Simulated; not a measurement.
Worked example: self-consistent single point of FeNi3 (Pm-3m, 4 atoms in the cell) in the unnamed code.

Method of the run: PBEsol, PAW files made with PBE (plane waves; the unnamed code).

```
FeNi3
1.0
    3.46408     0.00000     0.00000
    0.00000     3.46408     0.00000
    0.00000     0.00000     3.46408
Fe Ni
1 3
Direct
  0.00000   0.00000   0.00000
  0.00000   0.50000   0.50000
  0.50000   0.00000   0.50000
  0.50000   0.50000   0.00000
```
Moments meant for the start (each program seeds them in its own way; μB, in the order of the atoms Fe Ni Ni Ni): 4.0 2.0 2.0 2.0.

Reference input (self-consistent single point, DFT, PBEsol, plane waves, PAW files made with PBE): basis.ecutwfc = 420 eV; kpoints.mp_grid.grid = 8 8 8; hamiltonian.xc = pbesol; hamiltonian.pseudopotentials = {kind: paw} (the program's default PAW files); magnetization.spin_polarized = true; scf.occupations.method = fermi_dirac; scf.occupations.width = 0.1 eV. This run's input differs from it in these lines:

Unnamed-code input:
```diff
@@ -14,3 +14,3 @@
 kpoints:
-  mp_grid: { grid: [8, 8, 8] }
+  mp_grid: { grid: [8, 8, 8], shift: [0.5, 0.5, 0.5] }
 hamiltonian:
```

Output (repeated stretches shortened):

```
SCF iter   1: F=—  HF=-21863.264794 eV  |F-HF|=—  |Δ(HF+E_count)|=         —  Δρ=1.93e-1 (↑1.93e-1 ↓7.50e-2)  dr2=4.99e0  dr2_m=6.26e0  M=5.505 μB ∫|m|=5.755 μB  β_m=0.30  ethr=3.10e-3  ⟨swp⟩=6.4  Hψ=6434  notcnv=0  defer=7
Mixer restart at iter 1: flushing history
all-band conjugate gradients solve this SCF's bands
preconditioner: auto → Kerker (q_TF=auto, 2.976 Å⁻¹)
   [... lines left out ...]
SCF iter  12: F=—  HF=-21864.150703 eV  |F-HF|=—  |Δ(HF+E_count)|=   1.36e-7  Δρ=1.41e-5 (↑7.15e-6 ↓1.41e-5)  dr2=9.65e-8  dr2_m=6.25e-9  M=4.616 μB ∫|m|=5.024 μB  β_m=0.87  ethr=1.43e-10  ⟨swp⟩=2.2  Hψ=3401  notcnv=0  defer=158
SCF iter  13: F=-21864.150702 eV  HF=-21864.150702 eV  |F-HF|=7.62e-8  |Δ(HF+E_count)|=   2.21e-8  Δρ=1.06e-5 (↑3.92e-6 ↓1.06e-5)  dr2=7.78e-8  dr2_m=4.75e-9  M=4.616 μB ∫|m|=5.024 μB  ethr=1.38e-10  ⟨swp⟩=7.8  Hψ=8483  notcnv=0
SCF 1 converged in 13 iterations: F = -21864.150702 eV  dr2 = 7.78e-8
Magnetization: 4.6161 μB (37.3081 up, 32.6919 down)
Absolute magnetization: 5.0295 μB (∫|ρ↑−ρ↓|, with the PAW one-centre terms)
Spin contamination: 0.0911 ħ² per cell (⟨S²⟩ above its minimum at these occupations)
Per-site moments (μB) at R_I (Å): [(2.777015926160566, 1.0104087975243314), (0.6517188086969916, 1.0104087975243314), (0.6517188086969911, 1.0104087975243314), (0.6517188086969917, 1.0104087975243314)]
Free energy (F): -21864.150702 eV
Internal energy: -21864.039009 eV  (E = F + TS)
E sigma→0 (E₀):  -21864.094856 eV
Entropy (-TS):   -0.111693 eV (-27.923 meV/atom)
Fermi energy:    19.480022 eV
--- Forces (eV/Å), atoms counted from 1 ---
  atom   1  Fe    -0.00000000     0.00000000     0.00000000
   [... zero for the other atoms too ...]
--- Stress (GPa, compression-positive) ---
        5.107087       0.000000       0.000000
        0.000000       5.107087       0.000000
       -0.000000       0.000000       5.107087
  P = ⅓ Tr σ = 5.1071 GPa (51.071 kbar)
  The stress holds the Pulay correction. Without it, at fixed plane waves, as pw.x and ABINIT print it: P = 4.9777 GPa
```

The run converged in 13 iterations. Against the reference run the free energy goes up by 1.0 meV/atom, the pressure hardly changes (5.14 to 5.11 GPa) and the size of the net moment moves little (1.17 to 1.15 μB/atom).

The starting cell comes from a database of computed structures (which also holds hypothetical and non-ambient phases and stackings), without a prior relaxation at this level. Its lattice was rescaled by a random factor within 2.5 % of one. The magnetic order is the one reached from the typed start; others were not searched systematically. The unnamed code's pressure includes its estimate of the finite-basis (Pulay) stress.
